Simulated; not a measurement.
A 48-atom cell of N on the Mo site in Mo2N (I4_1/amd), charge 0, off equilibrium (a step of a relaxation). Calculation: PBE, PAW (plane waves to 420 eV). 4×4×5 shifted k-points, no spin polarisation. The relaxation began from host sites. No random moves were made, so the site's symmetry is held.

```
48
Lattice="8.508 0.000 0.000 0.000 8.508 0.000 0.000 0.000 8.026" Properties=species:S:1:pos:R:3 pbc="T T T"
N      0.000     0.000     1.724
Mo     0.000     0.000     6.102
Mo     0.000     2.109     0.096
Mo     0.000     2.103     3.923
Mo     2.117     0.000     4.091
Mo     2.130     0.000     7.955
Mo     2.158     2.113     2.098
Mo     2.126     2.130     5.934
N      0.000     0.000     4.000
N      0.000     2.128     6.024
N      2.126     0.000     2.019
N      2.124     2.122     0.004
Mo     0.000     4.254     1.926
Mo     0.000     4.254     6.116
Mo     0.000     6.399     0.096
Mo     0.000     6.405     3.923
Mo     2.127     4.254     4.104
Mo     2.109     4.254     7.942
Mo     2.158     6.395     2.098
Mo     2.126     6.378     5.934
N      0.000     4.254     4.019
N      0.000     6.380     6.024
N      2.126     4.254     2.008
N      2.124     6.386     0.004
Mo     4.254     0.000     1.933
Mo     4.254     0.000     6.129
Mo     4.254     2.108     0.092
Mo     4.254     2.125     3.925
Mo     6.391     0.000     4.091
Mo     6.378     0.000     7.955
Mo     6.349     2.113     2.098
Mo     6.382     2.130     5.934
N      4.254     0.000     4.028
N      4.254     2.126     6.022
N      6.381     0.000     2.019
N      6.384     2.122     0.004
Mo     4.254     4.254     1.922
Mo     4.254     4.254     6.115
Mo     4.254     6.400     0.092
Mo     4.254     6.383     3.925
Mo     6.381     4.254     4.104
Mo     6.399     4.254     7.942
Mo     6.349     6.395     2.098
Mo     6.382     6.378     5.934
N      4.254     4.254     4.017
N      4.254     6.382     6.022
N      6.382     4.254     2.008
N      6.384     6.386     0.004
```

### Question
Which atoms (counted from 1) feel the largest forces, and how much energy is released by the end of this relaxation?

### Answer

| atom | Fx | Fy | Fz | size (eV/Å) |
|---|---|---|---|---|
| N1 | 0.00 | 0.00 | -3.74 | 3.74 |
| Mo3 | 0.00 | -0.50 | 0.45 | 0.68 |
| Mo15 | 0.00 | 0.50 | 0.45 | 0.68 |
| Mo4 | 0.00 | -0.60 | 0.16 | 0.62 |
| Mo16 | 0.00 | 0.60 | 0.16 | 0.62 |
| N9 | 0.00 | 0.00 | 0.56 | 0.56 |
Relaxation lowers the energy by 5.69 eV.
